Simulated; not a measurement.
## A computed series for CsPbCl3: response to strain

The parent structure is CsPbCl3 in the cubic perovskite structure (space group Pm-3m, No. 221; a = 5.619 Å). Axes: x, y, z lie along the cube axes.

Strains are applied to the cell and any free atomic positions relax; under biaxial strain the out-of-plane vector relaxes too.

The values are results of PBEsol/PAW, no SOC, not measurements.

Notes on the quantities. in-plane stress: mean in-plane stress (compression positive).

```csv
case,band gap,in-plane stress,ratio −ε⊥/ε∥
base,1.83 eV,–,–
"biaxial strain −2.50 %, plane normal [111], relaxed out of plane",1.69 eV,+0.6 GPa,1.44
"biaxial strain −2.00 %, plane normal [111], relaxed out of plane",1.72 eV,+0.4 GPa,1.43
"biaxial strain −1.50 %, plane normal [111], relaxed out of plane",1.75 eV,+0.3 GPa,1.41
"biaxial strain −1.00 %, plane normal [111], relaxed out of plane",1.77 eV,+0.2 GPa,1.40
"biaxial strain −0.50 %, plane normal [111], relaxed out of plane",1.80 eV,+0.1 GPa,–
```

Spin-orbit coupling, missing from the scalar runs, can matter with Pb. No phonon test of stability was made. Many cubic perovskites are stable only at high temperature; tilts and polar distortions were not tested. This is not the structure that CsPbCl3 has at room temperature and ambient pressure.
